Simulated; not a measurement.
Consider C in the diamond structure (space group Fd-3m, No. 227; a = 3.554 Å).

Now apply this change: a hydrostatic pressure of 50 GPa.

Levels (PAW): PBEsol (420 eV, spin-orbit coupling left out); r2SCAN (500 eV, scalar-relativistic without spin-orbit coupling); HSE06 (420 eV, without spin-orbit coupling).

At the geometry relaxed with PBEsol, these levels gave the following band gaps, in shuffled order: (a) 4.60 eV, (b) 5.55 eV, (c) 4.25 eV.

Match each gap to its level.

(a) r2SCAN; (b) HSE06; (c) PBEsol.

Single points use the geometry relaxed with PBEsol. HSE06 was sampled on its mesh, a few special points and the semilocal edge points, so its gap is an upper bound. Load acts through the strain it causes; cell and atoms are relaxed under it. No phonon test of stability was made. Competing high-pressure phases were not computed.
